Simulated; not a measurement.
A 73-atom cell of B on the Si site + 1 H in alpha quartz, charge 0, off equilibrium (a step of a relaxation). The numbers are results of PBE, PAW (plane waves to 420 eV), not measurements. 2×2×2 Γ-centred k-points, no spin polarisation. The relaxation began from host sites, with small random moves. Other starts of this defect can end lower.

```
73
Lattice="10.042 0.000 0.000 -5.021 8.697 0.000 0.000 0.000 11.019" Properties=species:S:1:pos:R:3 pbc="T T T"
B     -1.313     2.104     1.868
Si     2.402    -0.006     3.674
Si     1.319     2.346    -0.016
O     -1.069     3.239     2.899
O      0.180     1.848     1.182
O      1.478     1.140     4.386
O      0.800     3.600     4.778
O      3.345     0.686     2.538
O      2.745     2.548     0.710
Si    -1.194     2.069     7.342
Si     2.394     0.000     9.183
Si     1.311     2.268     5.507
O     -1.074     3.239     8.469
O      0.240     1.803     6.634
O      1.433     1.122     9.892
O      0.787     3.671    10.278
O      3.334     0.695     8.062
O      2.751     2.545     6.216
Si    -3.705     6.424     1.832
Si    -0.105     4.332     3.658
Si    -1.195     6.627    -0.002
O     -3.580     7.588     2.969
O     -2.260     6.153     1.134
O     -1.086     5.442     4.369
O     -1.687     7.991     4.802
O      0.815     5.087     2.536
O      0.245     6.902     0.698
Si    -3.712     6.423     7.341
Si    -0.129     4.364     9.174
Si    -1.193     6.612     5.504
O     -3.578     7.590     8.473
O     -2.267     6.140     6.636
O     -1.070     5.472     9.887
O     -1.680     8.015    10.315
O      0.830     5.050     8.049
O      0.238     6.891     6.214
Si     3.833     2.075     1.840
Si     7.426     0.071     3.647
Si     6.345     2.265     0.053
O      3.951     3.234     2.962
O      5.309     1.795     1.174
O      6.522     1.139     4.360
O      5.846     3.667     4.810
O      8.419     0.750     2.492
O      7.783     2.556     0.777
Si     3.825     2.073     7.342
Si     7.422    -0.003     9.183
Si     6.342     2.283     5.512
O      3.964     3.233     8.479
O      5.264     1.800     6.643
O      6.529     1.147     9.904
O      5.875     3.662    10.329
O      8.360     0.698     8.054
O      7.771     2.550     6.223
Si     1.317     6.426     1.836
Si     4.903     4.358     3.676
Si     3.833     6.627     0.001
O      1.456     7.607     2.959
O      2.755     6.149     1.121
O      3.956     5.467     4.376
O      3.353     8.026     4.785
O      5.845     5.038     2.544
O      5.266     6.898     0.699
Si     1.319     6.425     7.343
Si     4.921     4.346     9.197
Si     3.825     6.636     5.493
O      1.444     7.587     8.481
O      2.749     6.157     6.631
O      3.957     5.451     9.900
O      3.354     8.045    10.331
O      5.855     5.033     8.056
O      5.258     6.892     6.215
H      1.045     1.508     0.771
```

Q: Which atoms (counted from 1) feel the largest forces, and how much energy is released by the end of this relaxation?

A: 
| atom | Fx | Fy | Fz | size (eV/Å) |
|---|---|---|---|---|
| H73 | -3.77 | -11.84 | 10.48 | 16.25 |
| Si3 | 2.13 | 10.12 | -10.15 | 14.49 |
| B1 | -3.32 | 0.46 | 2.08 | 3.95 |
| O5 | 2.44 | 1.22 | -1.98 | 3.37 |
| Si38 | 2.18 | -1.16 | -1.83 | 3.07 |
| O45 | 1.75 | -0.74 | 1.52 | 2.44 |
Relaxation lowers the energy by 6.90 eV.
